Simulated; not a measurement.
# NbSi2, pressure series

The reference is NbSi2 (space group P6_422, No. 181; a = 4.810 Å, c = 6.618 Å).

Cell and atoms are relaxed at each pressure.

Levels (PAW, earlier PAW set): PBE (420 eV, no spin-orbit coupling); r2SCAN (500 eV, without spin-orbit coupling).

The base cell above is that of PBE; each level relaxes its own structures.

```json
[
 {"case": "pressure −2 GPa", "volume per atom, PBE": "14.91 Å³", "volume per atom, r2SCAN": "14.73 Å³"},
 {"case": "pressure −1 GPa", "volume per atom, PBE": "14.82 Å³", "volume per atom, r2SCAN": "14.64 Å³"},
 {"case": "pressure 3 GPa", "volume per atom, PBE": "14.49 Å³", "volume per atom, r2SCAN": "?"},
 {"case": "pressure 7 GPa", "volume per atom, PBE": "14.20 Å³", "volume per atom, r2SCAN": "?"},
 {"case": "pressure 15 GPa", "volume per atom, PBE": "13.69 Å³", "volume per atom, r2SCAN": "13.57 Å³"},
 {"case": "pressure 30 GPa", "volume per atom, PBE": "12.94 Å³", "volume per atom, r2SCAN": "12.84 Å³"},
 {"case": "pressure 50 GPa", "volume per atom, PBE": "12.17 Å³", "volume per atom, r2SCAN": "?"},
 {"case": "pressure 75 GPa", "volume per atom, PBE": "11.45 Å³", "volume per atom, r2SCAN": "?"},
 {"case": "pressure 100 GPa", "volume per atom, PBE": "10.88 Å³", "volume per atom, r2SCAN": "10.85 Å³"}
]
```

### Question
What belongs in the blanks?

### Answer

- pressure 3 GPa, volume per atom, r2SCAN: 14.33 Å³
- pressure 7 GPa, volume per atom, r2SCAN: 14.05 Å³
- pressure 50 GPa, volume per atom, r2SCAN: 12.11 Å³
- pressure 75 GPa, volume per atom, r2SCAN: 11.40 Å³

PBE lies above r2SCAN in every row, and the gap is much smaller at high pressure than at low pressure. They put the cases in the same order.

Load acts through the strain it causes; cell and atoms are relaxed under it. Whether these cells are dynamically stable was not tested. No other phases were tried under pressure. All final runs are without spin polarisation. An odd electron count without spin: NbSi2.
